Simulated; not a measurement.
We consider CaTiO3 (Pnma, No. 62), described by r²SCAN+rVV10 (PAW).

Settings: plane-wave cutoff 560 eV, 6×6×6 k mesh, Fermi–Dirac smearing 0.01 eV, no spin polarisation, scalar-relativistic PAW data made under PBE.

Shape and atoms are relaxed at each volume.

The direct gap at Γ against volume; x = 100 ln(V/11.059 Å³). One gap is withheld.

```json
[
 {"V (Å³/atom)": "10.617", "x": "-4.08", "gap (eV)": "2.911"},
 {"V (Å³/atom)": "10.838", "x": "-2.02", "gap (eV)": "2.874"},
 {"V (Å³/atom)": "11.059", "x": "0.00", "gap (eV)": "2.836"},
 {"V (Å³/atom)": "11.280", "x": "1.98", "gap (eV)": "2.798"},
 {"V (Å³/atom)": "11.502", "x": "3.93", "gap (eV)": "?"}
]
```

### Question
Fit a straight line to the rows shown, give the volume deformation potential and predict the withheld gap.

### Answer
Means of the 4 rows: x̄ = -1.030, ȳ = 2.8548 eV. Σ(x − x̄)(y − ȳ) = -0.3808 and Σ(x − x̄)² = 20.404, so the slope is -0.0187 eV per unit of x, and dE_g/d ln V = -1.9 eV. At x = 3.93: 2.8548 + (-0.0187) × (3.93 − (-1.030)) = 2.762 eV. The run gives 2.760 eV, 0.002 eV below the line.

Note: the relaxation could not lower the start's symmetry, so the cell can be a saddle point above a distorted one; the bulk modulus comes from volumes at which shape and atoms were relaxed.
